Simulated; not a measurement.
# Al vacancy + Pd on the Al site (V_Al+Pd_Al) (fcc Al host)

Calculation: PBE, PAW (plane waves to 420 eV). Cell and caveats: 108-site cell; 4×4×4 shifted k-points; start: the Al site; Al 2.86 Å away; not converged in cell size; the relaxation kept the symmetry of the starting site; relaxed from one start, so a lower configuration may exist.

Neighbours after relaxation, in Å: of the emptied site: Al 2.73, Al 2.73, Al 2.73, Al 2.73, Al 2.79, Al 2.79, Al 2.79, Al 2.79 (the shell may go on); of the Pd atom: Al 2.75, Al 2.78, Al 2.78, Al 2.78, Al 2.78, Al 2.79, Al 2.79, Al 2.79 (the shell may go on).

Formation energies E_f are those of the neutral cell. Chemical conditions: host crystal and elements as references (Δμ(Al) = 0.00 eV, Δμ(Pd) = 0.00 eV; Pd taken from its element, since no compound that bounds it was computed at this level; only phases computed here count, gases as isolated molecules at 0 K). Reference phases: Al: fcc Al, Pd: fcc Pd.

The name describes the start; the neighbours show where the atoms ended.

| charge | moment (μB) | point group | largest move off a lattice site (Å) | E_f, host crystal and elements as references (eV) |
|---|---|---|---|---|
| 0 | not spin-polarised | C2v | 0.15 | -1.13 |

Point groups are those of the whole cell at tolerances of 0.03 and 0.1 Å ("near" where only the looser one holds); none is given for unsettled states.

All states together cost around 30 core-minutes (rough).
